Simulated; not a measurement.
# Response to strain in W

Start from W in the bcc (W type) structure (space group Im-3m, No. 229; a = 3.184 Å; relaxed with 0.1 eV smearing). Axes: x, y, z lie along the cube axes.

Strains are applied to the cell and any free atomic positions relax.

Method: PBE (PAW; 420 eV plane waves; no SOC), earlier PAW set.

Candidates:
(a) tensor shear ε_xz = +0.39 %
(b) uniaxial strain ε_yy = +5.82 %
(c) strain tensor (xx, yy, zz, yz, xz, xy) = (+0.82, −0.78, −3.19, +1.03, −0.48, −0.06) %
(d) isotropic strain −2.19 %
(e) uniaxial strain ε_yy = −5.87 %

Notes on the quantities. energy relative to the base: free energy F.

Question: Order them by energy relative to the base, highest first.

Answer: (e) uniaxial strain ε_yy = −5.87 % (+101 meV/atom), (b) uniaxial strain ε_yy = +5.82 % (+76 meV/atom), (d) isotropic strain −2.19 % (+71 meV/atom), (c) strain tensor (xx, yy, zz, yz, xz, xy) = (+0.82, −0.78, −3.19, +1.03, −0.48, −0.06) % (+34 meV/atom), (a) tensor shear ε_xz = +0.39 % (+0.4 meV/atom)

Stability against distortions was not tested. All final runs are without spin polarisation.
